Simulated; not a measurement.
System: pyrite PtAs2. Method: r²SCAN (plane waves, PAW).

Run with plane-wave cutoff 600 eV, 6×6×6 k mesh, scalar-relativistic PAW data made under PBE.

Computed at the level's own relaxed cell.

Problem. Give the computed Voigt–Reuss–Hill bulk modulus, elastic constant C44, elastic constant C12, Poisson ratio and elastic constant C11.

Solution. 
Voigt–Reuss–Hill bulk modulus: 152 GPa
elastic constant C44: 80.9 GPa
elastic constant C12: 62.6 GPa
Poisson ratio: 0.232
elastic constant C11: 332 GPa

Elastic constants are with the ions relaxed.

Spin–orbit coupling is not included.

Computed values are for the static lattice.

Cost on a shared machine: about 110 core-minutes (a rough figure).
